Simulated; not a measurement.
**What Ni → P does to CuNi3N**

Start from CuNi3N in the anti-perovskite structure (space group Pm-3m, No. 221; a = 3.6843 Å; non-magnetic; a cell from a computed database, its experimental status unchecked).

It is then changed as follows: P takes the place of Ni on all its sites; the structure is relaxed again.

Level of theory: Kohn–Sham DFT with the PBEsol functional, run with PAW and 420 eV plane waves, no spin-orbit coupling. Γ-centred 12×12×12 mesh, Fermi–Dirac width 0.05 eV, for the changed cell.

```
quantity                                  base          changed        shift
-----------------------------  ---------------  ---------------  -----------
volume per atom                       10.00 Å³         12.71 Å³     +2.71 Å³
density                             8.42 g/cm³       4.45 g/cm³  -3.97 g/cm³
lattice parameter a                    3.684 Å          3.990 Å     +0.306 Å
space group                    Pm-3m (No. 221)  Pm-3m (No. 221)            –
shortest interatomic distance          1.842 Å          1.995 Å     +0.153 Å
band gap                                  zero             zero            –
```

Stability against distortions was not tested. As relaxed here, CuP3N is a hypothetical phase, not in the database extracts checked. Seeded moments were not kept for the base. All final runs are without spin polarisation. An odd electron count without spin: CuP3N. CuP3N has a high density of states at the Fermi level and may be magnetic at this level.
